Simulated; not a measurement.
## CdGeAs2: pressure series

The reference is CdGeAs2 in the chalcopyrite structure (space group I-42d, No. 122; a = 6.0473 Å, c = 11.4897 Å).

Cell and atoms are relaxed at each pressure.

All numbers come from PBE (PAW; 420 eV plane waves; without spin-orbit coupling).

Notes on the quantities. band gap: for the base, only an upper bound read on the 8×8×8 k-mesh. Its lowest empty level there, at Γ, is no band minimum: the band falls away from it in the plane normal to c, so the true PBE gap is smaller and may be zero.

```json
[
 {"change": "base", "band gap": "below 0.12 eV", "density": "5.29 g/cm³"},
 {"change": "pressure 9 GPa", "band gap": "0.16 eV", "density": "6.02 g/cm³"},
 {"change": "pressure 15 GPa", "band gap": "0.48 eV", "density": "6.38 g/cm³"},
 {"change": "pressure 22.5 GPa", "band gap": "zero", "density": "8.18 g/cm³"},
 {"change": "pressure 30 GPa", "band gap": "zero", "density": "8.54 g/cm³"}
]
```

A case with no gap was solved on a k-mesh chosen for an insulator, which is coarse for it. From pressure 22.5 GPa on, the axis ratios lie over 15 % from the base's, so the cell there has collapsed into another structure (at 30 GPa Cd and Ge each have six As neighbours, against four in the base). The zero gaps belong to that structure, not to compressed chalcopyrite. Load acts through the strain it causes; cell and atoms are relaxed under it. Whether these cells are dynamically stable was not tested. Competing high-pressure phases were not computed. The final runs are not spin-polarised. The zero or small gap of CdGeAs2 can change with the level of theory.
